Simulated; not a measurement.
End structure of Pt on a W site (middle of the slab) in a 3x3 cell of the 1x1 (110) surface of bcc W:

```xyz
36
Lattice="8.2730 0.0000 0.0000 -2.7577 7.7999 0.0000 0.0000 0.0000 26.0000" Properties=species:S:1:pos:R:3 pbc="T T T"
W      0.9192     1.3000     9.6951
W      0.0000     3.8999     9.6951
W     -0.9192     6.4999     9.6951
W      3.6769     1.3000     9.6951
W      2.7577     3.8999     9.6951
W      1.8385     6.4999     9.6951
W      6.4346     1.3000     9.6951
W      5.5153     3.8999     9.6951
W      4.5961     6.4999     9.6951
Pt     0.0000     0.0000    12.0599
W     -0.9271     2.6025    11.8547
W     -1.8306     5.1974    11.8547
W      2.7627    -0.0066    11.8547
W      1.8224     2.5773    11.8755
W      0.9187     5.2003    11.8665
W      5.5103     0.0066    11.8547
W      4.5966     2.5996    11.8665
W      3.6929     5.2226    11.8755
W      0.9414     1.3313    14.2091
W     -0.0026     3.9029    14.1308
W     -0.9330     6.5097    14.1205
W      3.6805     1.2985    14.1308
W      2.7577     3.8999    14.1465
W      1.8348     6.5014    14.1308
W      6.4484     1.2902    14.1205
W      5.5179     3.8970    14.1308
W      4.5740     6.4686    14.2091
W      0.0000     0.0000    16.3207
W     -0.9177     2.6067    16.3207
W     -1.8400     5.1931    16.3207
W      2.7636     0.0037    16.3207
W      1.8491     2.6150    16.3532
W      0.9095     5.2068    16.3023
W      5.5095    -0.0037    16.3207
W      4.6058     2.5931    16.3023
W      3.6663     5.1849    16.3532
```

Model: 36-atom slab, 6.6 Å thick at the start (thin: gaps and levels are the slab's own), 4x4x1 mesh, Fermi-Dirac 0.1 eV, dipole correction, 9 atoms held, the rest relaxed; start symmetry kept, larger cells not searched; no spin, no spin-orbit, no U.

### Question
Give the change of the top face's work function against the clean slab, at the level PBE.

### Answer
Close to zero (-0.003 eV)

### Question
Predict the work function of the top face from PBE.

### Answer
4.82 eV

### Question
Predict the formation energy of the Pt substitution, against the clean slab, fcc Pt and bcc W, from PBE.

### Answer
1.01 eV

### Question
What is the computed change of the step from the bottom to the top vacuum level, against the clean slab (PBE)?

### Answer
-0.082 eV
